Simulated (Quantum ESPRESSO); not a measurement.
Output of a Quantum ESPRESSO run (abridged):

```
     Message from routine setup:
     using ibrav=0 with symmetry is DISCOURAGED, use correct ibrav instead
     G-vector sticks info
     --------------------
     sticks:   dense  smooth     PW     G-vecs:    dense   smooth      PW
     Sum        3575    3575   1033                94879    94879   14759

     bravais-lattice index     =            0
     lattice parameter (alat)  =      15.7962  a.u.
     unit-cell volume          =     702.2825 (a.u.)^3
     number of atoms/cell      =            6
     number of atomic types    =            3
     number of electrons       =        76.00
     number of Kohn-Sham states=           46
     kinetic-energy cutoff     =     100.0000  Ry
     charge density cutoff     =     400.0000  Ry
     scf convergence threshold =      1.0E-10
     mixing beta               =       0.4000
     number of iterations used =            8  plain     mixing
     Exchange-correlation= PBESOL
                           (   1   4  10   8   0   0   0)

     crystal axes: (cart. coord. in units of alat)
               a(1) = (   0.231017   0.133378   0.963764 )
               a(2) = (  -0.231017   0.133378   0.963764 )
               a(3) = (   0.000000  -0.266756   0.963764 )

     reciprocal axes: (cart. coord. in units 2 pi/alat)
               b(1) = (  2.164341  1.249583  0.345866 )
               b(2) = ( -2.164341  1.249583  0.345866 )
               b(3) = (  0.000000 -2.499166  0.345866 )

     ./Lu.upf
     Pseudo is Norm-conserving + core correction, Zval = 25.0
     Using radial grid of 2008 points,  8 beta functions with:

     ./S.upf
     Pseudo is Norm-conserving + core correction, Zval =  6.0
     Using radial grid of 1146 points,  6 beta functions with:

     ./F.upf
     Pseudo is Norm-conserving + core correction, Zval =  7.0
     Using radial grid of  832 points,  5 beta functions with:

     atomic species   valence    mass     pseudopotential
     Lu               25.00   174.96680     Lu( 1.00)
     S                 6.00    32.06000     S ( 1.00)
     F                 7.00    18.99840     F ( 1.00)

     12 Sym. Ops., with inversion, found

   Cartesian axes

     site n.     atom                  positions (alat units)
         1        Lu     tau(   1) = (   0.0000000   0.0000000   0.0000000  )
         2        Lu     tau(   2) = (   0.0000000   0.0000000   1.4456463  )
         3        S      tau(   3) = (   0.0000000   0.0000000   1.7606324  )
         4        S      tau(   4) = (   0.0000000   0.0000000   1.1306602  )
         5        F      tau(   5) = (   0.0000000   0.0000000   2.4066165  )
         6        F      tau(   6) = (   0.0000000   0.0000000   0.4846760  )

     number of k points=    13  Fermi-Dirac smearing, width (Ry)=  0.0015
                       cart. coord. in units 2pi/alat
        k(    1) = (   0.0000000   0.0000000   0.0000000), wk =   0.0312500
        k(    2) = (   0.0000000  -0.6247915   0.0864665), wk =   0.1875000
        k(    3) = (   0.0000000   1.2495829  -0.1729330), wk =   0.0937500
   [... 10 lines left out ...]

     Dense  grid:    94879 G-vectors     FFT dimensions: ( 108, 108, 108)

     Initial potential from superposition of free atoms

     starting charge      75.9925, renormalised to      76.0000

     Self-consistent Calculation

     iteration #  1     ecut=   100.00 Ry     beta= 0.40
     Davidson diagonalization with overlap
     ethr =  1.00E-02,  avg # of iterations =  4.6

     Threshold (ethr) on eigenvalues was too large:
     Diagonalizing with lowered threshold

     Davidson diagonalization with overlap
     ethr =  6.95E-04,  avg # of iterations =  1.8

     total energy              =   -1128.97182473 Ry
     estimated scf accuracy    <       0.51175264 Ry

     iteration #  2     ecut=   100.00 Ry     beta= 0.40
     Davidson diagonalization with overlap
     ethr =  6.73E-04,  avg # of iterations =  2.9

     total energy              =   -1129.07037010 Ry
     estimated scf accuracy    <       0.02427803 Ry

     iteration #  3     ecut=   100.00 Ry     beta= 0.40
     Davidson diagonalization with overlap
     ethr =  3.19E-05,  avg # of iterations =  8.1

     total energy              =   -1129.07194048 Ry
     estimated scf accuracy    <       0.00736047 Ry

   [... 7 blocks of this kind left out ...]

     iteration # 11     ecut=   100.00 Ry     beta= 0.40
     Davidson diagonalization with overlap
     ethr =  2.89E-11,  avg # of iterations =  2.0

     total energy              =   -1129.07258753 Ry
     estimated scf accuracy    <          5.8E-09 Ry

     iteration # 12     ecut=   100.00 Ry     beta= 0.40
     Davidson diagonalization with overlap
     ethr =  7.57E-12,  avg # of iterations =  2.6

     End of self-consistent calculation

          k = 0.0000 0.0000 0.0000 ( 11857 PWs)   bands (ev):

   -44.5917 -44.5423 -15.3852 -15.3171 -15.2240 -15.2240 -15.2084 -15.2084
   -13.7970 -11.9736  -1.9333  -0.7077   3.0388   3.0388   4.8708   6.0901
     6.5963   6.5963   6.6923   6.7246   6.7697   6.7697   6.7915   6.8388
     6.8388   6.8822   6.9031   6.9031   7.0182   7.0539   7.1051   7.4221
     7.4221   8.2606   8.2606   9.8481  10.3584  10.3584  13.8026  13.9203
    13.9203  14.9900  14.9900  15.0562  16.1959  18.0768

          k = 0.0000-0.6248 0.0865 ( 11862 PWs)   bands (ev):

   -44.5894 -44.5384 -15.9297 -15.3661 -15.3174 -15.3039 -15.2448 -15.2424
   -12.8193 -12.1607  -1.4573  -0.7677   3.5116   3.9099   4.8554   5.8640
     6.2783   6.5180   6.5671   6.7377   6.7782   6.7901   6.7981   6.8366
     6.8448   6.8971   6.9101   6.9344   6.9792   7.0570   7.0689   7.2309
     7.2397   7.8051   8.4956   8.5527   9.6902   9.7711  13.3313  14.4854
    14.5448  15.2440  15.6301  16.7977  17.3176  17.5612

   [... 11 blocks of this kind left out ...]

     the Fermi energy is    11.3787 ev

!    total energy              =   -1129.07258754 Ry
     estimated scf accuracy    <          7.4E-11 Ry
     smearing contrib. (-TS)   =       0.00000000 Ry
     internal energy E=F+TS    =   -1129.07258754 Ry

     The total energy is F=E-TS. E is the sum of the following terms:
     one-electron contribution =    -733.70863088 Ry
     hartree contribution      =     442.56028959 Ry
     xc contribution           =    -182.23135898 Ry
     ewald contribution        =    -655.69288726 Ry

     convergence has been achieved in  12 iterations

     Forces acting on atoms (cartesian axes, Ry/au):

     atom    1 type  1   force =     0.00000000    0.00000000    0.00000000
     atom    2 type  1   force =    -0.00000000    0.00000000   -0.00000000
     atom    3 type  2   force =     0.00000000   -0.00000000   -0.00323945
     atom    4 type  2   force =     0.00000000    0.00000000    0.00323945
     atom    5 type  3   force =     0.00000000   -0.00000000   -0.00218163
     atom    6 type  3   force =     0.00000000    0.00000000    0.00218163

     Total force =     0.005523     Total SCF correction =     0.000008

          total   stress  (Ry/bohr**3)                   (kbar)     P=       54.95
   0.00043484   0.00000000  -0.00000000           63.97        0.00       -0.00
   0.00000000   0.00043484   0.00000000            0.00       63.97        0.00
   0.00000000   0.00000000   0.00025105            0.00        0.00       36.93

   JOB DONE.
```

Task: Write an input that gives this output.

Result: Other spellings and defaults could give the same log, and not every line can be read from it. The input that was run (DFT, PBEsol, plane waves, PseudoDojo standard norm-conserving (PBESOL) pseudopotentials):

```fortran
&CONTROL
    calculation = 'scf',
    outdir = './tmp',
    pseudo_dir = './',
    tprnfor = .true.,
    tstress = .true.,
/
&SYSTEM
    ibrav = 0,
    nat = 6,
    ntyp = 3,
    ecutwfc = 100,
    occupations = 'smearing',
    smearing = 'fermi-dirac',
    degauss = 0.00147,
/
&ELECTRONS
    conv_thr = 1e-10,
    mixing_beta = 0.4,
/
ATOMIC_SPECIES
Lu   174.9668  Lu.upf
S     32.0600  S.upf
F     18.9984  F.upf
ATOMIC_POSITIONS {crystal}
Lu    0.000000000    0.000000000    0.000000000
Lu    0.500000000    0.500000000    0.500000000
S     0.608943000    0.608943000    0.608943000
S     0.391057000    0.391057000    0.391057000
F     0.832367000    0.832367000    0.832367000
F     0.167633000    0.167633000    0.167633000
K_POINTS {automatic}
4 4 4  0 0 0
CELL_PARAMETERS {angstrom}
   1.931076074     1.114907291     8.056119000
  -1.931076074     1.114907291     8.056119000
   0.000000000    -2.229814582     8.056119000
```

The starting cell comes from a database of computed structures (which also holds hypothetical and non-ambient phases and stackings), without a prior relaxation at this level. Its lattice was rescaled by a random factor within 2.5 % of one. With a pressure of about 5 GPa the cell is away from its equilibrium volume at this level.
